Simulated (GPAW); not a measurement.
## Predicting one run from its neighbours: the energy against the mesh, GaAs (R3m, 2 atoms in the cell)

```yaml
crystal:
  lattice:
    - [0.00000, 2.83913, 2.83913]
    - [2.83913, 0.00000, 2.83913]
    - [2.83913, 2.83913, 0.00000]
  atoms:
    - { symbol: Ga, position: [0.00508, 0.00508, 0.00508] }
    - { symbol: As, position: [0.25000, 0.25000, 0.25000] }
```

Method: PBEsol, GPAW PAW datasets PBEsol (made by gpaw-setup) (plane waves; GPAW 25.7.0).

Base settings: mode = pw; ecut = 550 eV; xc = PBEsol; kpts = 5 5 5; mesh shift (steps) = 0 0 0; occupations.name = fermi-dirac; occupations.width = 0.02 eV; nbands = -8; convergence.density = 1e-05 e/electron; convergence.bands = -6.

The last step of the ladder, which sets the zero, is kpts = 22 22 22.

The starting cell has typed, rounded lattice constants, without a prior relaxation at this level. Its lattice was rescaled by up to half a per cent. One atom was moved a little off its site on purpose.

In a gapped crystal the sum over the mesh converges exponentially with the size of the supercell that the mesh stands for: ln(ΔF) = a + b·N.

```
kpts      divisions along the first axis  F less the last step's (meV/atom)  ln of it
--------  ------------------------------  ---------------------------------  --------
7 7 7                                  7                               5.83     1.763
8 8 8                                  8                               2.74     1.008
9 9 9                                  9                               1.37     0.315
10 10 10                              10                                  ?         ?
11 11 11                              11                               0.40    -0.916
```

Q: Fit the line to the 4 rows given and predict the withheld one.

A: Means: x̄ = 8.7500, ȳ = 0.54250. Σ(x − x̄)(y − ȳ) = -5.823 and Σ(x − x̄)² = 8.750, so b = -0.6655 and a = ȳ − b·x̄ = 6.3656; each further division cuts the miss by a factor of 1.9. The largest residual of the fitted rows is 0.061. At x = 10 the line gives -0.289, that is 0.75 meV/atom. The run gave 0.72 meV/atom, a miss of 0.03 meV/atom (4 %). The table is a window of a longer ladder. The rows were chosen because the form fits them, the withheld one included, so this shows the method and is no test of the form.

Left out of this page: 9 runs of the series outside the window shown, repeating another row's setting, or not comparable.
